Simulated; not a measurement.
## How the band gap of ScAlN2 (model structure, P3m1, No. 156, 4 atoms in the cell) moves with the method

No measured value is used here.

```tsv
level (code)	value (eV)
LDA	3.21 (direct)
PBE	3.33 (direct)
PBEsol	3.26 (direct)
r²SCAN	3.73 (direct)
HSE06	4.55 (indirect)
PBE0	5.27 (indirect)
r²SCAN0	5.62 (indirect)
```

Computed values are for a static lattice.  HSE06, PBE0, r²SCAN0: the gap is read on the run's 9×9×6 k mesh alone and can be too large. The other levels ran on 12×12×8, so the change from direct to indirect may come from the mesh and not from the functional. Values are at the PBEsol cell. Cutoffs and k meshes differ between the levels. The program's density-functional and Hartree–Fock values are scalar-relativistic unless marked +SOC, with PAW data made under PBE.

A model structure was made by putting elements into a prototype or built by hand; it is no filed structure, need not be a known phase, and can be a saddle point held by its symmetry.

The program is a first-principles code.
